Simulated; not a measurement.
Take BAs in the zinc blende structure (space group F-43m, No. 216; a = 4.768 Å) as the base. Axes: x, y, z lie along the cube axes.

Levels (PAW): PBEsol (420 eV, scalar-relativistic without spin-orbit coupling); HSE06 (420 eV, without spin-orbit coupling).

Its gap is 1.08 eV with PBEsol and 1.82 eV with HSE06.

One thing is altered: uniaxial strain ε_yy = +2.08 %, all other strain components held at zero, atoms relaxed at fixed cell.

With PBEsol the gap becomes 0.95 eV.

Task: If the HSE06 correction stayed the same, what would the HSE06 gap be, and what does the HSE06 run give?

Result: A rigid correction of +0.74 eV gives 1.69 eV. The HSE06 run gives 1.68 eV, so the two effects roughly add.

Single points use the geometry relaxed with PBEsol. HSE06 was sampled on its mesh, a few special points and the semilocal edge points, so its gap is an upper bound. No phonon test of stability was made.
